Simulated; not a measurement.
The (100) surface of rock-salt PbTe in its 1x1 cell (cut with top plane Pb + Te, bottom plane Pb + Te), outermost plane spacing 3.29 Å in the ideal cut

The numbers are results of PBE (plane waves to 420 eV, PAW), not measurements.

Set-up: 12 atoms, Pb6Te6, 16.4 Å thick at the start; mesh 6x6x1; 0.025 eV smearing; dipole correction on; all atoms relaxed; symmetry of the start imposed; no spin, no spin-orbit, no U.

```yaml
surface energy (mean of both faces): 0.15 J/m²
surface_energy_before_relaxation: 0.22 J/m²
ionisation potential (bulk valence edge below the top vacuum level): 5.33 eV
electron affinity (the ionisation potential less the bulk band gap): 4.50 eV
gap_of_the_slab_on_its_k_mesh: 1.15 eV
highest_filled_level_below_the_top_vacuum_level: 4.78 eV
energy_released_by_relaxation: 0.18 eV
cost: very roughly 2.5 core-minutes
```
